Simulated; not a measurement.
**Several settings converged on LaGe₃Ir (I4mm, 5 atoms in the cell)**

```xyz
5
Lattice="-2.2303 2.2303 5.0669 2.2303 -2.2303 5.0669 2.2303 2.2303 -5.0669" Properties=species:S:1:pos:R:3 pbc="T T T"
La     0.0000     0.0000     5.9127
Ge     2.2303     0.0000     3.4722
Ge     0.0000     2.2303     3.4722
Ge     0.0000     0.0000     0.0050
Ir     0.0000     0.0000     2.4197
```

Base method: PBEsol, default PAW files made with PBE (plane waves).

Base settings: basis.ecutwfc = 30.9 Ry; kpoints.mp_grid.grid = 8 8 8; hamiltonian.xc = pbesol; hamiltonian.pseudopotentials = {kind: paw} (the program's default PAW files); scf.occupations.method = gaussian; scf.occupations.width = 0.0073 Ry.

The count of work is k-points × plane waves × bands × iterations; it is no time. Core times come from one kind of shared machine, to one figure; runs under 30 s give none.

**The k-point mesh at a smearing width of 0.02 eV**

In this ladder: scf.occupations.width = 0.0015 Ry.

Only quantities that move along the ladder and can be compared are tabulated.

| kpoints.mp_grid.grid | free energy less the last step's (meV/atom) | pressure (GPa) | largest difference of a force vector from the last step's (eV/Å) | count of work / last | core time / last (rough) |
|---|---|---|---|---|---|
| 4 4 4 | -13.25 | -3.68 | 0.206 | 0.0082 | – |
| 5 5 5 | 0.69 | -3.37 | 0.054 | 0.011 | – |
| 7 7 7 | -0.05 | -3.48 | 0.029 | 0.025 | – |
| 9 9 9 | -0.44 | -3.49 | 0.004 | 0.048 | – |
| 14 14 14 | -0.12 | -3.47 | 0.003 | 0.21 | 0.2 |
| 20 20 20 | 0.00 | -3.46 | 0.002 | 0.54 | 0.6 |
| 25 25 25 | 0.00 | -3.46 | 0.000 | 1.0 | 1 |

Coarsest kpoints.mp_grid.grid that holds the forces within 0.01 eV/Å of the last step, with all finer ones: 9 9 9, at 0.048 of the last step's count of work; the step before is off by 0.029 eV/Å.

Coarsest kpoints.mp_grid.grid that holds the free energy within 2 meV/atom of the last step, with all finer ones: 5 5 5, at 0.011 of the last step's count of work; the step before is off by 13 meV/atom.

Coarsest kpoints.mp_grid.grid that holds the pressure within 0.2 GPa of the last step, with all finer ones: 5 5 5, at 0.011 of the last step's count of work; the step before is off by 0.21 GPa.

**The width of Fermi-Dirac smearing**

In this ladder: kpoints.mp_grid.grid = 13 13 13; scf.occupations.method = fermi_dirac.

Narrow widths need finer meshes than wide ones, so the last steps can hold mesh noise.

Only quantities that move along the ladder and can be compared are tabulated; pressure and forces are left out.

| scf.occupations.width | free energy less the last step's (meV/atom) | energy extrapolated to zero width less the last step's (meV/atom) | core time / last (rough) |
|---|---|---|---|
| 0.0735 Ry | -858.44 | 113.85 | 1 |
| 0.0367 Ry | -164.55 | 31.54 | 2 |
| 0.022 Ry | -46.77 | 5.57 | 2 |
| 0.0073 Ry | 0.00 | 0.00 | 1 |

Widest scf.occupations.width that holds the free energy within 5 meV/atom: not settled: the last two steps still differ by 47 meV/atom, over half the tolerance, so the ladder does not show it.

Widest scf.occupations.width that holds the energy extrapolated to zero width within 2 meV/atom: not settled: the last two steps still differ by 5.6 meV/atom, over half the tolerance, so the ladder does not show it.

The extrapolation to zero width removes most of the smearing's effect on the energy.

On the base run: the starting cell comes from a database of computed structures (which also holds hypothetical and non-ambient phases and stackings), without a prior relaxation at this level. Its lattice was rescaled by up to half a per cent. One atom was moved a little off its site on purpose. Spin polarisation is off. In the base run, with a pressure of about -3 GPa the cell is away from its equilibrium volume at this level. The program's pressure includes its estimate of the finite-basis (Pulay) stress.

Left out of this page: 2 runs of the series outside the window shown, repeating another row's setting, or not comparable.

Keys are those of the program.
